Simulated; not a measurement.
Start of a relaxation of (ZnS)6/(CdS)6 wurtzite (0001) superlattice on CdS +2.0% (ZnS held in this type, which need not be the stable form):

```yaml
crystal:
  lattice:
    - [4.28022, 0.00000, 0.00000]
    - [-2.14011, 3.70678, 0.00000]
    - [0.00000, 0.00000, 37.57579]
  atoms:
    - { symbol: Zn, position: [0.33333, 0.66667, 0.00000] }
    - { symbol: S, position: [0.33333, 0.66667, 0.05796] }
    - { symbol: Zn, position: [0.66667, 0.33333, 0.07707] }
    - { symbol: S, position: [0.66667, 0.33333, 0.13502] }
    - { symbol: Zn, position: [0.33333, 0.66667, 0.15414] }
    - { symbol: S, position: [0.33333, 0.66667, 0.21209] }
    - { symbol: Zn, position: [0.66667, 0.33333, 0.23121] }
    - { symbol: S, position: [0.66667, 0.33333, 0.28916] }
    - { symbol: Zn, position: [0.33333, 0.66667, 0.30827] }
    - { symbol: S, position: [0.33333, 0.66667, 0.36623] }
    - { symbol: Zn, position: [0.66667, 0.33333, 0.38534] }
    - { symbol: S, position: [0.66667, 0.33333, 0.44330] }
    - { symbol: Cd, position: [0.33333, 0.66667, 0.46552] }
    - { symbol: S, position: [0.33333, 0.66667, 0.53290] }
    - { symbol: Cd, position: [0.66667, 0.33333, 0.55512] }
    - { symbol: S, position: [0.66667, 0.33333, 0.62249] }
    - { symbol: Cd, position: [0.33333, 0.66667, 0.64471] }
    - { symbol: S, position: [0.33333, 0.66667, 0.71209] }
    - { symbol: Cd, position: [0.66667, 0.33333, 0.73431] }
    - { symbol: S, position: [0.66667, 0.33333, 0.80169] }
    - { symbol: Cd, position: [0.33333, 0.66667, 0.82391] }
    - { symbol: S, position: [0.33333, 0.66667, 0.89129] }
    - { symbol: Cd, position: [0.66667, 0.33333, 0.91351] }
    - { symbol: S, position: [0.66667, 0.33333, 0.98089] }
```

Level of theory: PBE (plane waves to 420 eV, PAW). Spin–orbit coupling is left out. Its k-point mesh 9×9×1, Fermi–Dirac width 0.01 eV.

Held fixed: cell quantities a, b, angles; free forces relaxed under 0.02 eV/Å.

Problem. What does it relax into, and how much energy is released?

Solution. The energy falls by 0.661 eV, and the end has space group P3m1, which the start had and the run cannot lower.

```yaml
crystal:
  lattice:
    - [4.28022, 0.00000, 0.00000]
    - [-2.14011, 3.70678, 0.00000]
    - [0.00000, 0.00000, 37.88883]
  atoms:
    - { symbol: Zn, position: [0.33333, 0.66667, 0.99531] }
    - { symbol: S, position: [0.33333, 0.66667, 0.05745] }
    - { symbol: Zn, position: [0.66667, 0.33333, 0.07312] }
    - { symbol: S, position: [0.66667, 0.33333, 0.13538] }
    - { symbol: Zn, position: [0.33333, 0.66667, 0.15118] }
    - { symbol: S, position: [0.33333, 0.66667, 0.21342] }
    - { symbol: Zn, position: [0.66667, 0.33333, 0.22919] }
    - { symbol: S, position: [0.66667, 0.33333, 0.29143] }
    - { symbol: Zn, position: [0.33333, 0.66667, 0.30725] }
    - { symbol: S, position: [0.33333, 0.66667, 0.36947] }
    - { symbol: Zn, position: [0.66667, 0.33333, 0.38527] }
    - { symbol: S, position: [0.66667, 0.33333, 0.44751] }
    - { symbol: Cd, position: [0.33333, 0.66667, 0.46795] }
    - { symbol: S, position: [0.33333, 0.66667, 0.53578] }
    - { symbol: Cd, position: [0.66667, 0.33333, 0.55661] }
    - { symbol: S, position: [0.66667, 0.33333, 0.62444] }
    - { symbol: Cd, position: [0.33333, 0.66667, 0.64526] }
    - { symbol: S, position: [0.33333, 0.66667, 0.71310] }
    - { symbol: Cd, position: [0.66667, 0.33333, 0.73392] }
    - { symbol: S, position: [0.66667, 0.33333, 0.80176] }
    - { symbol: Cd, position: [0.33333, 0.66667, 0.82255] }
    - { symbol: S, position: [0.33333, 0.66667, 0.89038] }
    - { symbol: Cd, position: [0.66667, 0.33333, 0.91126] }
    - { symbol: S, position: [0.66667, 0.33333, 0.97925] }
```
